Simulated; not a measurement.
Structures of equal composition on the (115) surface of silicon: 2 pairs of surface atoms bonded, Ge on one of 6 surface atoms, H on every dangling bond; 2 pairs of surface atoms bonded, Ge on one of 6 atoms of the third shell, H on every dangling bond; 2 pairs of surface atoms bonded, Ge on one of 6 atoms under the surface, H on every dangling bond. The slabs share one bottom face, and each structure is named by its start. These are constructed structures in small cells; real faces may alloy, dewet or reconstruct in larger ones, and not all known structures of the face are among them. Slabs of about 16 Å in 2x1 cells with one Ge atom each, so that energies per 1x1 cell are half of those per Ge atom; Fermi-Dirac smearing of 0.025 eV. Bottom of the slabs: built like the top, H on every dangling bond, free. Relaxed from the named starts with such symmetry as they have, on meshes of like density; energies extrapolated to zero smearing; spin only where a row says so; no spin-orbit coupling, no U. Brackets mark spin-polarised runs, whose order is one that fits the cell. Where a second, spin-polarised start was run, the lower counts.

Method: PBE (plane waves to 420 eV, PAW).

Put the candidates in order of energy per 1x1 cell, lowest first, for PBE.

2 pairs of surface atoms bonded, Ge on one of 6 atoms under the surface, H on every dangling bond (0.000 eV, gap 1.20 eV on the mesh), 2 pairs of surface atoms bonded, Ge on one of 6 atoms of the third shell, H on every dangling bond (0.040 eV, gap 1.19 eV on the mesh), 2 pairs of surface atoms bonded, Ge on one of 6 surface atoms, H on every dangling bond (0.054 eV, gap 1.20 eV on the mesh)
